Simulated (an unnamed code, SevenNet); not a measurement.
## How the bulk modulus B0 of cubic perovskite BaHfO3 moves with the method

No measured value is used here.

```csv
level (code),value (GPa),cell (Å³/atom)
SevenNet-l3i5 (SevenNet),158,14.85
LDA (unnamed code),?,14.00
PBE (unnamed code),155,14.88
PBEsol+SOC (unnamed code),170,14.36
r²SCAN (unnamed code),171,14.58
HSE06 (unnamed code),170,14.55
Hartree–Fock (unnamed code),?,15.01
```

Q: Some entries are withheld; supply them.

A: 
- LDA (unnamed code), value (GPa): 183
- Hartree–Fock (unnamed code), value (GPa): 174

Density-functional levels without +SOC have no spin–orbit coupling. SevenNet-l3i5, LDA, PBE, PBEsol+SOC, r²SCAN, HSE06, Hartree–Fock: the relaxation could not lower the start's symmetry, so the cell can be a saddle point above a distorted one. Each level is taken at its own relaxed cell. Cutoffs and k meshes differ between the levels. The unnamed code's density-functional and Hartree–Fock values are scalar-relativistic unless marked +SOC, with PAW data made under PBE.

Machine-learned potentials (SevenNet-l3i5) are trained on DFT data, which may include these solids.
